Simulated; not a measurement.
The parent structure is AlAs in the zinc blende structure (space group F-43m, No. 216; a = 5.728 Å).

(Cell as relaxed with PBE.)

Levels (PAW, earlier PAW set): PBE (420 eV, no SOC); r2SCAN (500 eV, without spin-orbit coupling).

Each level relaxes its own structure.

| base | PBE | r2SCAN |
|---|---|---|
| volume per atom | 23.49 Å³ | 22.86 Å³ |
| lattice parameter a | 572.8 pm | 567.7 pm |
| band gap | 1.50 eV | 1.81 eV |

The change: Ga replaces 33.3 % of the Al, ordered in a cell of 6 atoms (starting symmetry P3m1) and fully relaxed.

```tsv
quantity	PBE	r2SCAN
band gap	0.95 eV	1.61 eV
shift of the gap caused by the change	-0.56 eV	-0.20 eV
valence-band top at Γ (three highest levels, from the VBM)	0.00, 0.00, -0.04 eV	0.00, 0.00, -0.03 eV
volume per atom	23.57 Å³	22.83 Å³
```

PBE's band gap lies 0.66 eV below r2SCAN's; PBE's shift of the gap caused by the change lies 0.351 eV below r2SCAN's; PBE's volume per atom lies 0.74 Å³ above r2SCAN's (3.2 %). Neither level is exact; r2SCAN is the comparison here, not a measurement.

These are small ordered cells, not random alloys; other orderings at the same x differ. No phonon test of stability was made.
